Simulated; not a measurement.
A 144-atom cell of Sb on the Si site in 6H silicon carbide, charge +1, off equilibrium (a step of a relaxation). The numbers are results of PBE, PAW (plane waves to 420 eV), not measurements. 2×2×1 shifted k-points, no spin polarisation. The relaxation began from the geometry relaxed at this charge on fewer k-points. Other starts of this defect can end lower.

```
144
Lattice="9.285 0.000 0.000 0.000 10.721 0.000 0.000 0.000 15.186" Properties=species:S:1:pos:R:3 pbc="T T T"
Si     0.001     0.003     7.577
Si     0.001    -0.043    15.234
Si     0.001     1.781     2.544
Sb     0.001     1.798    12.653
Si     0.001     3.576     5.059
Si     0.001     3.616    10.062
Si     1.550     0.892     5.058
Si     1.572     0.884    10.062
Si     1.550     2.687     7.579
Si     1.580     2.697    15.236
Si     1.551     4.470     2.544
Si     1.580     4.523    12.653
C      0.001    -0.020     1.930
C      0.001     0.009     9.490
C      0.001     1.783     4.436
C      0.001     1.786    14.730
C      0.001     3.580     6.958
C      0.001     3.754    11.958
C      1.550     0.895     6.957
C      1.676     0.811    11.956
C      1.557     2.678     1.931
C      1.548     2.691     9.494
C      1.549     4.467     4.436
C      1.547     4.467    14.550
Si     0.001     5.379     7.572
Si     0.001     5.361    15.192
Si     0.001     7.143     2.533
Si     0.001     7.154    12.653
Si     0.001     8.933     5.057
Si     0.001     8.939    10.113
Si     1.550     6.258     5.056
Si     1.553     6.271    10.112
Si     1.550     8.048     7.583
Si     1.551     8.031    15.189
Si     1.553     9.816     2.543
Si     1.572     9.777    12.652
C      0.001     5.351     1.907
C      0.001     5.396     9.473
C      0.001     7.144     4.429
C      0.001     7.147    14.550
C      0.001     8.937     6.955
C      0.001     8.942    12.019
C      1.552     6.261     6.952
C      1.557     6.288    12.016
C      1.549     8.031     1.903
C      1.551     8.057     9.490
C      1.551     9.822     4.435
C      1.548     9.827    14.549
Si     3.103    -0.001     7.571
Si     3.098    -0.006    15.191
Si     3.101     1.779     2.543
Si     3.138     1.790    12.650
Si     3.097     3.574     5.058
Si     3.098     3.584    10.116
Si     4.644     0.892     5.056
Si     4.644     0.900    10.107
Si     4.644     2.685     7.584
Si     4.644     2.678    15.190
Si     4.643     4.461     2.533
Si     4.644     4.468    12.654
C      3.094    -0.008     1.906
C      3.111    -0.001     9.472
C      3.097     1.782     4.435
C      3.092     1.786    14.549
C      3.096     3.577     6.957
C      3.091     3.578    12.021
C      4.644     0.897     6.949
C      4.644     0.895    12.013
C      4.643     2.670     1.904
C      4.644     2.690     9.494
C      4.643     4.462     4.429
C      4.644     4.465    14.551
Si     3.096     5.367     7.584
Si     3.100     5.361    15.190
Si     3.098     7.142     2.531
Si     3.110     7.149    12.650
Si     3.099     8.931     5.055
Si     3.102     8.935    10.111
Si     4.644     6.253     5.054
Si     4.644     6.256    10.117
Si     4.644     8.041     7.583
Si     4.644     8.038    15.187
Si     4.644     9.822     2.532
Si     4.644     9.827    12.652
C      3.096     5.352     1.904
C      3.095     5.370     9.493
C      3.098     7.143     4.426
C      3.098     7.147    14.548
C      3.099     8.933     6.951
C      3.114     8.925    12.015
C      4.644     6.254     6.954
C      4.644     6.247    12.019
C      4.643     8.034     1.901
C      4.643     8.043     9.489
C      4.644     9.824     4.428
C      4.644     9.828    14.549
Si     6.184    -0.001     7.571
Si     6.189    -0.006    15.191
Si     6.185     1.779     2.543
Si     6.149     1.790    12.650
Si     6.190     3.574     5.058
Si     6.189     3.584    10.116
Si     7.737     0.892     5.058
Si     7.716     0.884    10.062
Si     7.737     2.687     7.580
Si     7.707     2.697    15.236
Si     7.736     4.470     2.544
Si     7.707     4.523    12.653
C      6.193    -0.008     1.906
C      6.176    -0.001     9.472
C      6.190     1.782     4.435
C      6.195     1.785    14.549
C      6.191     3.577     6.957
C      6.196     3.578    12.021
C      7.737     0.895     6.957
C      7.611     0.811    11.956
C      7.729     2.678     1.931
C      7.739     2.691     9.494
C      7.738     4.467     4.436
C      7.739     4.467    14.550
Si     6.191     5.367     7.584
Si     6.187     5.361    15.190
Si     6.189     7.142     2.531
Si     6.177     7.149    12.650
Si     6.188     8.931     5.055
Si     6.184     8.935    10.112
Si     7.737     6.258     5.056
Si     7.734     6.271    10.112
Si     7.737     8.049     7.583
Si     7.736     8.031    15.188
Si     7.734     9.816     2.543
Si     7.715     9.777    12.652
C      6.190     5.352     1.904
C      6.192     5.370     9.493
C      6.189     7.143     4.426
C      6.189     7.147    14.548
C      6.189     8.933     6.951
C      6.173     8.925    12.015
C      7.736     6.261     6.952
C      7.730     6.287    12.016
C      7.737     8.031     1.903
C      7.736     8.057     9.490
C      7.736     9.822     4.435
C      7.739     9.827    14.549
```

Which atoms (counted from 1) feel the largest forces, and how much energy is released by the end of this relaxation?


```
atom     Fx     Fy     Fz  size (eV/Å)
----  -----  -----  -----  -----------
C116  -0.18   0.04   0.01         0.19
C20    0.18   0.04   0.02         0.19
C68    0.00  -0.13  -0.07         0.14
```
Relaxation lowers the energy by 0.013 eV.
